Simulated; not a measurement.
Take K$_{2}$Se in the anti-fluorite structure (space group Fm-3m, No. 225; a = 7.6097 Å) as the base. Axes: x, y, z lie along the cube axes.

All numbers come from plane-wave PAW DFT at the PBEsol level (unnamed code 420 eV), no spin-orbit coupling.

For the base:

The smallest direct gap is 2.27 eV and the band gap is 2.11 eV.

One thing is altered: the cell is compressed by 3.00 % along z with no lateral relaxation; the atoms relax in the strained cell.

**Question.** What does the calculation give for the energy relative to the base after the change?

**Answer.** The energy grows by 3.3 meV/atom.

**Question.** What happens to the stress?

**Answer.** The stress (xx, yy, zz, yz, xz, xy; compression positive) amounts to (0.37, 0.37, 0.96, 0.00, 0.00, 0.00) GPa.

**Question.** How does this affect the smallest direct gap?

**Answer.** The smallest direct gap goes up by 0.07 eV (2.27 eV → 2.34 eV).

**Question.** Predict the new band gap.

**Answer.** The band gap increases by 0.04 eV, from 2.11 eV to 2.15 eV.

No phonon test of stability was made.
